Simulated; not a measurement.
Start from a 24-atom supercell of AlN in the wurtzite structure (space group P6_3mc, No. 186; a = 3.1298 Å, c = 5.0173 Å) at its relaxed geometry.

Computed with plane-wave PAW DFT at the PBE level (unnamed code 420 eV), no SOC, earlier PAW set.

One neutral defect a cell, atoms relaxed at fixed cell.

One change was made to it. Results:

```csv
quantity,base,after
gap of the supercell,4.04 eV,1.29 eV
total moment of the cell,–,0.0 μB
largest displacement of a host atom from its site in the perfect cell,–,0.75 Å
pressure,0.0 GPa,19.1 GPa
```

Which of these changes matches the shifts?
(A) Ga on a Al site, symmetric start
(B) Sb on a N site
(C) Al vacancy
(D) H interstitial (started 1.84 Å from the nearest host atom)

B, Sb on a N site. For comparison, the gap of the supercell in the other runs: Ga on a Al site, symmetric start gives 3.85 eV; Al vacancy gives 0.06 eV; H interstitial (started 1.84 Å from the nearest host atom) gives 0.20 eV.

The magnetic state is the one reached from the starting moments; the real material's order can differ, and small cells can't hold many antiferromagnetic ones. The cell is small, so the values are those of an ordered compound at a high defect concentration; dilute-limit values will differ. Defects with a symmetric start kept the site's symmetry and may sit on a saddle; the others started slightly shaken. Spin-orbit coupling, missing from the scalar runs, can matter with Sb. Seeded moments were not kept for Sb on a N site and Ga on a Al site. A gap here joins edges of opposite spin (a spin-flip gap).
